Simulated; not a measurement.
AlB2-type AlB2 was calculated with RPBE (PAW).

Settings: plane-wave cutoff 520 eV, 24×24×16 k mesh (along the axes of the cell as run), Fermi–Dirac smearing 0.05 eV, scalar-relativistic PAW data made under PBE.

Starting structure:

```yaml
crystal:
  lattice:
    - [3.01000, 0.00000, 0.00000]
    - [-1.50500, 2.60674, 0.00000]
    - [0.00000, 0.00000, 3.26000]
  atoms:
    - { symbol: Al, position: [0.00000, 0.00000, 0.00000] }
    - { symbol: B, position: [0.66667, 0.33333, 0.50000] }
    - { symbol: B, position: [0.33333, 0.66667, 0.50000] }
```

Task: Into what structure does the relaxation of cell and atoms lead at this level, with the symmetry of the start kept?

Result: The volume goes up by 2.6 %; final space group P6/mmm.
```yaml
crystal:
  lattice:
    - [3.02432, 0.00000, 0.00000]
    - [-1.51216, 2.61914, 0.00000]
    - [0.00000, 0.00000, 3.31361]
  atoms:
    - { symbol: Al, position: [0.00000, 0.00000, 0.00000] }
    - { symbol: B, position: [0.66667, 0.33333, 0.50000] }
    - { symbol: B, position: [0.33333, 0.66667, 0.50000] }
```
